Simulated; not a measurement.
## CdS: element substitutions

Start from CdS in the wurtzite structure (space group P6_3mc, No. 186; a = 4.164 Å, c = 6.769 Å).

Each row replaces one element on all its sites; cell and atoms are relaxed.

Calculations: Kohn–Sham DFT with the r2SCAN functional, run with PAW and 500 eV plane waves, no spin-orbit coupling, earlier PAW set.

Candidates:
(a) S → Si
(b) Cd → Cu
(c) S → Pd
(d) S → P

Base values:

The volume per atom comes out as 25.41 Å³.

**Question.** Order them by volume per atom, lowest first.

**Answer.** (b) Cd → Cu (17.23 Å³), (c) S → Pd (24.24 Å³), (d) S → P (24.32 Å³), (a) S → Si (24.94 Å³)

Whether these cells are dynamically stable was not tested. As relaxed here, CdSi, CuS, CdPd and CdP are hypothetical phases, not in the database extracts checked. The final runs are not spin-polarised. CdSi (to P6_3/mmc), CdPd (to P6_3/mmc) and CdP changed shape or symmetry markedly on relaxing and may have left the parent's structure type.
